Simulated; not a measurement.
## Mg2SnO4 (Imma, No. 74, 14 atoms in the cell; start mp-34022): smallest direct gap on the k points sampled by level of theory

No measured value is used here.

Task: Put these levels in order of the smallest direct gap on the k points sampled that they give for Mg2SnO4 (Imma, No. 74, 14 atoms in the cell; start mp-34022), smallest first: HSE06, PBE0, PBEsol, dielectric-dependent PBEsol hybrid.

Result: PBEsol (2.69 eV), HSE06 (4.42 eV), PBE0 (5.14 eV), dielectric-dependent PBEsol hybrid (5.35 eV)

Computed values are for a static lattice. Levels without +SOC have no spin–orbit coupling; where heavier elements are present it shifts gaps, mostly down, and can invert bands.  The dielectric-dependent PBEsol hybrid took an exact-exchange fraction of 0.283 (1/ε∞ as computed). Values are at the PBEsol cell. Cutoffs and k meshes differ between the levels. The program's density-functional and Hartree–Fock values are scalar-relativistic unless marked +SOC, with PAW data made under PBE.

A start named mp-… is a Materials Project structure, which need not be a measured phase.
